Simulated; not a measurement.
Band offsets of ZnSe less BeTe at a (001) junction, both in the zinc blende type on the lattice of BeTe, plain interfaces, from a 6/6 superlattice relaxed at PBE. The superlattice holds two unlike interfaces, one with Zn–Te and one with Be–Se bonds; the offsets given don't tell them apart, though a single interface of either kind can have another offset. Every level ran on that geometry; hybrids on coarser meshes.

Values marked by level come from PBE (plane waves to 420 eV, PAW); r2SCAN (plane waves to 500 eV, PAW); HSE06 (plane waves to 420 eV, PAW); HSE06 with spin-orbit coupling (plane waves to 420 eV, PAW). Geometries and values that name no level are of the first. Values not marked SOC have no spin–orbit coupling. Its k-point mesh 6×6×1, Fermi–Dirac width 0.01 eV. HSE06 ran on meshes of its own (5×5×4, 4×4×1, 4×4×3); its edges and gaps are taken over the mesh and over extra points off it, mostly where PBE has its edges.

```json
[
 {"level": "PBE", "valence offset (eV)": "-0.49", "conduction offset (eV)": "-1.36", "alignment": "type II"},
 {"level": "r2SCAN", "valence offset (eV)": "-0.57", "conduction offset (eV)": "-1.23", "alignment": "type II"},
 {"level": "HSE06 edges, PBE line-up", "valence offset (eV)": "?", "conduction offset (eV)": "?", "alignment": "?"},
 {"level": "HSE06", "valence offset (eV)": "?", "conduction offset (eV)": "?", "alignment": "–"},
 {"level": "HSE06+SOC", "valence offset (eV)": "?", "conduction offset (eV)": "?", "alignment": "?"}
]
```

Q: Some entries are withheld; supply them.

A: 
- HSE06 edges, PBE line-up, valence offset (eV): -0.67
- HSE06 edges, PBE line-up, conduction offset (eV): -1.11
- HSE06 edges, PBE line-up, alignment: type II
- HSE06, valence offset (eV): -0.71
- HSE06, conduction offset (eV): -1.14
- HSE06+SOC, valence offset (eV): -0.88
- HSE06+SOC, conduction offset (eV): -1.13
- HSE06+SOC, alignment: type II

Against the last row, PBE's valence offset differs by +0.39 eV and its conduction offset by -0.23 eV (PBE less that row).
